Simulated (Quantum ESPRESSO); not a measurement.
Input and output of a zone-centre phonon calculation for Hf₂Hg (I4/mmm, 3 atoms in the cell) (Quantum ESPRESSO).

Computed with LDA (PZ), GBRV 1.5 ultrasoft (LDA) pseudopotentials (plane waves; Quantum ESPRESSO).

```
CELL_PARAMETERS angstrom
      1.66004    -1.66004     5.78415
      1.66004     1.66004     5.78415
     -1.66004    -1.66004     5.78415
ATOMIC_POSITIONS crystal
  Hf 0.00000 0.66573 0.66573
  Hf 0.00000 0.33427 0.33427
  Hg 0.00000 0.00000 0.00000
```

Reference input (self-consistent single point, DFT, LDA (PZ), plane waves, GBRV 1.5 ultrasoft (LDA) pseudopotentials): ecutwfc = 40 Ry; ecutrho = 320 Ry; occupations = smearing; smearing = fermi-dirac; degauss = 0.0073499 Ry; potentials = {Hf: hf_lda_v1.uspp.F.UPF, Hg: hg_lda_v1.uspp.F.UPF}; K_POINTS = automatic 6 6 6 0 0 0; conv_thr = 1e-11 Ry; mixing_beta = 0.4. This run's input differs from it in these lines:

```diff
@@ -14,4 +14,4 @@
    ntyp = 2
-   ecutwfc = 40
-   ecutrho = 320
+   ecutwfc = 20
+   ecutrho = 160
    occupations = 'smearing'
```

Step 2 (ph.x):

```fortran
phonons at the zone centre
&inputph
   outdir = './tmp'
   tr2_ph = 1.0d-14
   fildyn = 'dyn.G'
/
0.0 0.0 0.0
```

Step 3 (dynmat.x):

```fortran
&input
   fildyn = 'dyn.G'
   asr = 'crystal'
/
```

The program printed (abridged):

Output of step 1:

```
     Self-consistent Calculation

     iteration #  1     ecut=    20.00 Ry     beta= 0.40

---- Real-time Memory Report at c_bands before calling an iterative solver
           143 MiB given to the printing process from OS
            34 MiB allocation reported by mallinfo(arena+hblkhd)
------------------

     negative rho (up, down):  2.256E-01 0.000E+00

     total energy              =    -409.53755832 Ry
     estimated scf accuracy    <      32.41473138 Ry

     iteration #  2     ecut=    20.00 Ry     beta= 0.40

---- Real-time Memory Report at c_bands before calling an iterative solver
   [... lines left out ...]
           152 MiB given to the printing process from OS
            44 MiB allocation reported by mallinfo(arena+hblkhd)
------------------

     negative rho (up, down):  2.218E-01 0.000E+00

     total energy              =    -424.64601663 Ry
     estimated scf accuracy    <          4.7E-11 Ry

     iteration # 16     ecut=    20.00 Ry     beta= 0.40

---- Real-time Memory Report at c_bands before calling an iterative solver
           152 MiB given to the printing process from OS
            44 MiB allocation reported by mallinfo(arena+hblkhd)
------------------

     negative rho (up, down):  2.218E-01 0.000E+00
     End of self-consistent calculation

     the Fermi energy is    14.7148 ev

!    total energy              =    -424.64601663 Ry
     estimated scf accuracy    <          5.9E-12 Ry
     smearing contrib. (-TS)   =      -0.00475956 Ry
     internal energy E=F+TS    =    -424.64125708 Ry

     convergence has been achieved in  16 iterations

     negative rho (up, down):  2.218E-01 0.000E+00

     Forces acting on atoms (cartesian axes, Ry/au):

     atom    1 type  1   force =     0.00000000    0.00000000   -0.00342405
     atom    2 type  1   force =     0.00000000    0.00000000    0.00342405
     atom    3 type  2   force =     0.00000000    0.00000000   -0.00000000

     Total force =     0.004842     Total SCF correction =     0.000005

     negative rho (up, down):  2.218E-01 0.000E+00
          total   stress  (Ry/bohr**3)                   (kbar)     P=     -225.01
  -0.00155429   0.00000000  -0.00000000         -228.64        0.00       -0.00
   0.00000000  -0.00155429   0.00000000            0.00     -228.64        0.00
   0.00000000  -0.00000000  -0.00148015            0.00       -0.00     -217.74

   JOB DONE.
```

Output of step 2:

```
     Reading xml data from directory:

     ./tmp/pwscf.save/

     G-vector sticks info
     --------------------
     sticks:   dense  smooth     PW     G-vecs:    dense   smooth      PW
     Sum         905     445    185                14701     5167    1363

     negative rho (up, down):  2.218E-01 0.000E+00
     Reading collected, re-writing distributed wavefunctions in ./tmp/

     Number and degeneracy of irreps per q-point
       N         xq(1)         xq(2)         xq(3)   N irreps
       1   0.000000000   0.000000000   0.000000000       6
        1   2   1   1   2   2

     Calculation of q =    0.0000000   0.0000000   0.0000000

     phonons at the zone centre

     bravais-lattice index     =            7
     lattice parameter (alat)  =       6.2741  a.u.
   [... lines left out ...]

     Atomic displacements:
     There are    6 irreducible representations

     Representation     1      1 modes -  To be done

     Representation     2      2 modes -  To be done

     Representation     3      1 modes -  To be done

     Representation     4      1 modes -  To be done

     Representation     5      2 modes -  To be done

     Representation     6      2 modes -  To be done

     Alpha used in Ewald sum =   1.5000

     negative rho (up, down):  2.218E-01 0.000E+00
     Representation #   1 mode #   1

     Self-consistent Calculation

      iter #   1   av.it.:   8.7
      thresh= 1.000E-02 alpha_mix =  0.700 |ddv_scf|^2 =  1.017E-04

      iter #   2   av.it.:  13.4
      thresh= 1.008E-03 alpha_mix =  0.700 |ddv_scf|^2 =  3.824E-04

   [... 5 blocks of this kind left out ...]

      iter #   8   av.it.:  13.5
      thresh= 4.917E-08 alpha_mix =  0.700 |ddv_scf|^2 =  5.751E-15
     End of self-consistent calculation

     Convergence has been achieved

     Representation #   2 modes #   2   3

     Self-consistent Calculation

      iter #   1   av.it.:   7.7
      thresh= 1.000E-02 alpha_mix =  0.700 |ddv_scf|^2 =  1.135E-06

      iter #   2   av.it.:  15.2
      thresh= 1.065E-04 alpha_mix =  0.700 |ddv_scf|^2 =  1.773E-07

   [... 3 blocks of this kind left out ...]

      iter #   6   av.it.:  16.1
      thresh= 3.373E-08 alpha_mix =  0.700 |ddv_scf|^2 =  5.650E-16

     End of self-consistent calculation

     Convergence has been achieved

   [... 3 blocks of this kind left out ...]

     Representation #   6 modes #   8   9

     Self-consistent Calculation

      iter #   1   av.it.:   7.7
      thresh= 1.000E-02 alpha_mix =  0.700 |ddv_scf|^2 =  5.717E-07

      iter #   2   av.it.:  15.4
   [... lines left out ...]
 **************************************************************************

     Mode symmetry, D_4h(4/mmm) point group:

     freq (   1-   2) =         -6.5  [cm-1]   --> E_u  X_5' M_5'  I
     freq (   3-   3) =         -6.3  [cm-1]   --> A_2u X_4' M_4'  I
     freq (   4-   5) =         81.1  [cm-1]   --> E_u  X_5' M_5'  I
     freq (   6-   6) =         97.5  [cm-1]   --> A_2u X_4' M_4'  I
     freq (   7-   8) =        126.6  [cm-1]   --> E_g  X_5  M_5   R
     freq (   9-   9) =        152.7  [cm-1]   --> A_1g X_1  M_1   R
   JOB DONE.
```

Output of step 3:

```
     diagonalizing the dynamical matrix ...

 q =      0.00000000     0.00000000     0.00000000
 **************************************************************************
     freq (    1) =      -0.000000 [THz] =      -0.000002 [cm-1]
 (  0.446095   0.000000    -0.363510   0.000000    -0.046828   0.000000   )
 (  0.446095   0.000000    -0.363510   0.000000    -0.046828   0.000000   )
 (  0.446095   0.000000    -0.363510   0.000000    -0.046828   0.000000   )
     freq (    2) =      -0.000000 [THz] =      -0.000000 [cm-1]
 ( -0.362231   0.000000    -0.426024   0.000000    -0.143615   0.000000   )
 ( -0.362231   0.000000    -0.426024   0.000000    -0.143615   0.000000   )
 ( -0.362231   0.000000    -0.426024   0.000000    -0.143615   0.000000   )
     freq (    3) =       0.000000 [THz] =       0.000001 [cm-1]
 ( -0.055868   0.000000    -0.140346   0.000000     0.557239   0.000000   )
 ( -0.055868   0.000000    -0.140346   0.000000     0.557239   0.000000   )
 ( -0.055868   0.000000    -0.140346   0.000000     0.557239   0.000000   )
     freq (    4) =       2.432988 [THz] =      81.155749 [cm-1]
 ( -0.439923   0.000000     0.000000   0.000000    -0.000000   0.000000   )
 ( -0.439923
     Polarizability (A^3 units)
     multiply by 1.000000 for Clausius-Mossotti correction
         0.000000    0.000000    0.000000
         0.000000    0.000000    0.000000
         0.000000    0.000000    0.000000

     IR activities are in (D/A)^2/amu units

# mode   [cm-1]    [THz]      IR
    1     -0.00   -0.0000    0.0000
    2     -0.00   -0.0000    0.0000
    3      0.00    0.0000    0.0000
   [... 6 lines left out ...]

   JOB DONE.
 -0.000000   0.000000   )
 (  0.000000   0.000000    -0.000000   0.000000     0.000000   0.000000   )
     freq (    8) =       3.796780 [THz] =     126.646964 [cm-1]
 (  0.707107   0.000000    -0.000000   0.000000     0.000000   0.000000   )
 ( -0.707107   0.000000     0.000000   0.000000    -0.000000   0.000000   )
 ( -0.000000   0.000000     0.000000   0.000000     0.000000   0.000000   )
     freq (    9) =       4.578795 [THz] =     152.732154 [cm-1]
 (  0.000000  -0.000000    -0.000000   0.000000     0.707107  -0.000000   )
 (  0.000000   0.000000     0.000000   0.000000    -0.707107   0.000000   )
 (  0.000000  -0.000000    -0.000000   0.000000     0.000000   0.000000   )
 **************************************************************************
```

The self-consistent cycle converged in 16 iterations, but the 20 Ry cutoff is too low for the pressure and total energy: at 40 Ry the same cell gives -5.54 GPa and -5778.6052 eV.

Summary of the result:
| Item | Value |
|---|---|
| Free energy E − TS | -5777.6034 eV |
| Fermi level (on the code's own zero) | 14.71 eV |
| Pressure | -22.50 GPa |
| Largest force (vector length) | 0.088 eV/Å |
| Zone-centre frequencies (cm⁻¹; negative means imaginary) | 0, 0, 0, 81, 81, 98, 127, 127, 153 |

The starting cell comes from a database of computed structures (which also holds hypothetical and non-ambient phases and stackings), without a prior relaxation at this level. Its lattice was rescaled by up to half a per cent.
